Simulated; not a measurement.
Consider a 30-atom cell of (Al,Ga)2O3 started in the corundum structure, site fractions Al 0.417, Ga 0.583, short-range order -0.71 in the first shell of the mixed sites (0 is random, a negative value favours unlike neighbours), space group P3 at the end, an ordered arrangement that its symmetry holds. Its start:

```
CELL_PARAMETERS angstrom
      4.95026     0.00000     0.00000
     -2.47513     4.28705     0.00000
      0.00000     0.00000    13.38629
ATOMIC_POSITIONS crystal
  Al 0.00000 0.00000 0.85243
  Al 0.66667 0.33333 0.18471
  Al 0.33333 0.66667 0.51433
  Al 0.00000 0.00000 0.35021
  Ga 0.66667 0.33333 0.68828
  Al 0.33333 0.66667 0.01962
  Ga 0.00000 0.00000 0.14210
  Ga 0.66667 0.33333 0.47465
  Ga 0.33333 0.66667 0.81273
  Ga 0.00000 0.00000 0.63855
  Ga 0.66667 0.33333 0.97690
  Ga 0.33333 0.66667 0.30693
  O  0.03842 0.68434 0.41692
  O  0.70488 0.00581 0.75453
  O  0.37294 0.35286 0.08650
  O  0.64592 0.96158 0.41692
  O  0.30093 0.29512 0.75453
  O  0.97991 0.62706 0.08650
  O  0.98436 0.35052 0.58223
  O  0.64685 0.68537 0.92096
  O  0.31284 0.01918 0.25171
  O  0.64948 0.63385 0.58223
  O  0.31463 0.96148 0.92096
  O  0.98082 0.29365 0.25171
  O  0.36615 0.01564 0.58223
  O  0.03852 0.35315 0.92096
  O  0.70635 0.68716 0.25171
  O  0.31566 0.35408 0.41692
  O  0.99419 0.69907 0.75453
  O  0.64714 0.02009 0.08650
```

The mixing enthalpy is taken against the end members in the corundum type (which need not be the stable form of Ga2O3), relaxed in the same cell and mesh.

Calculation: PBE (plane waves to 420 eV, PAW). Scalar-relativistic, without spin–orbit coupling; PBE gaps are too small against experiment. Its k-point mesh 5×5×2, Fermi–Dirac width 0.01 eV.

```json
[
 {"end member": "Al2O3", "weight": "0.417", "volume per atom (Å³)": "8.76", "PBE gap (eV)": "5.85"},
 {"end member": "Ga2O3", "weight": "0.583", "volume per atom (Å³)": "10.05", "PBE gap (eV)": "2.42"}
]
```

**Question.** Predict the alloy's volume, bond lengths, mixing enthalpy and gap.

**Answer.** The volume per atom comes out as 9.49 Å³, the Ga–O bonds is 2.024 Å on average, from 1.924 to 2.131 (42) and the Al–O bonds is 1.944 Å on average, from 1.889 to 2.002 (30). The mixing enthalpy per site of the mixed sublattice comes out as 18 meV and the departure of the mean lattice parameter from Vegard's line comes out as under 0.15 %, inside the noise of the relaxations. The PBE gap over the mesh and listed points off it is 3.46 eV.
